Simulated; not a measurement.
What Mo on a Te site, symmetric start does to SnTe

The reference is a 16-atom supercell of SnTe in the rock salt structure (space group Fm-3m, No. 225; a = 6.409 Å) at its relaxed geometry.

Now apply this change: a neutral Mo on a Te site, symmetric start, atoms relaxed at fixed cell.

All numbers come from DFT with PBE, PAW potentials and a 420 eV plane-wave cutoff, no spin-orbit coupling. Settings: 5×5×5 k-points, 0.05 eV Fermi–Dirac smearing.

| quantity | base | changed | shift |
|---|---|---|---|
| pressure | 0.0 GPa | -2.4 GPa | -2.4 GPa |
| energy gained by relaxation | – | 1.14 eV | – |
| mean distance from the defect site to its nearest host atoms | 3.20 Å | 2.84 Å | -0.36 Å |

Final structure:

```
Sn8MoTe7
1.0
    0.00000     6.40917     6.40917
    6.40917     0.00000     6.40917
    6.40917     6.40917     0.00000
Mo Te Sn
1 7 8
Direct
  0.00000   0.00000   0.00000
  0.00000   0.00000   0.50000
  0.00000   0.50000   0.00000
  0.00000   0.50000   0.50000
  0.50000   0.00000   0.00000
  0.50000   0.00000   0.50000
  0.50000   0.50000   0.00000
  0.50000   0.50000   0.50000
  0.25000   0.25000   0.25000
  0.22183   0.22183   0.77817
  0.22183   0.77817   0.22183
  0.22183   0.77817   0.77817
  0.77817   0.22183   0.22183
  0.77817   0.22183   0.77817
  0.77817   0.77817   0.22183
  0.75000   0.75000   0.75000
```

Cost of the whole job for the changed cell (relaxation, final SCF and bands): roughly 2.4 core-minutes.

In so small a cell the defect repeats every few ångströms: this is an ordered compound, not a dilute defect. The defect started on the symmetric site and kept its symmetry, so it may sit on a saddle. All final runs are without spin polarisation. The defect cell is not spin-polarised.
